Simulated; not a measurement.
**FeGe2 under a change: pressure 4.5 GPa**

The reference is FeGe₂ (space group I4/mcm, No. 140; a = 5.928 Å, c = 4.914 Å; ferromagnetic; a cell from a computed database, its experimental status unchecked).

One thing is altered: cell and atoms relaxed at a pressure of 4.5 GPa.

Calculations: unnamed code, r2SCAN, PAW, cutoff 500 eV, scalar-relativistic without spin-orbit coupling, earlier PAW set. Settings: 12×12×12 k-points, 0.05 eV Fermi–Dirac smearing.

```tsv
quantity	base	changed	shift
density	7.74 g/cm³	8.08 g/cm³	+0.347 g/cm³
lattice parameter a	11.202 bohr	11.022 bohr	-0.1794 bohr
c/a ratio	0.829	0.833	+0.004
shortest interatomic distance	4.643 bohr	4.590 bohr	-0.053 bohr
enthalpy H = E + PV relative to the base's energy	–	+0.39 eV/atom	–
band gap	zero	zero	–
magnetic state	ferromagnetic	ferromagnetic	–
largest site moment	2.00 μB	1.73 μB	-0.27 μB
```

Final structure:

```
FeGe2
1.0
   -2.91640     2.91640     2.42869
    2.91640    -2.91640     2.42869
    2.91640     2.91640    -2.42869
Fe Ge
2 4
Direct
  0.75000   0.75000   0.00000
  0.25000   0.25000   0.00000
  0.15470   0.65470   0.80939
  0.84530   0.34530   0.19061
  0.65470   0.84530   0.50000
  0.34530   0.15470   0.50000
```

The magnetic state is the one reached from the starting moments; the real material's order can differ, and small cells can't hold many antiferromagnetic ones. Load acts through the strain it causes; cell and atoms are relaxed under it. Whether these cells are dynamically stable was not tested.
